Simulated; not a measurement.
Consider a (0001) superlattice of 4 layers of GaN and 4 of InN (both in the wurtzite type), in-plane lattice that of GaN; the cell holds Ga4N8In4.

Computed with PBE (plane waves to 420 eV, PAW). Spin–orbit coupling is left out; PBE gaps are too small against experiment. Its k-point mesh 12×12×2, Fermi–Dirac width 0.01 eV.

Predict its period and gap.


```
Item                                                                                                                       Value
----------------------------------------------------------------------  --------------------------------------------------------
period                                                                                                                   22.91 Å
in-plane lattice vector                                                                                                  3.218 Å
strain of bulk InN held on this lattice, in plane and along the normal                                    -10.13 %, then +7.15 %
PBE gap of the superlattice over the mesh and listed points off it      under 0.05 eV, a closing that PBE's small gaps can cause
slope of the mean potential energy in GaN                                                                        +10.0 MV/cm × e
slope of the mean potential energy in InN                                                                         -7.5 MV/cm × e
```

The slopes are an electron's, along [0001] (from Ga to the N bonded straight above it). As the gap is closed in PBE, carriers can screen the polarization fields, so a superlattice with an open gap could have steeper slopes.
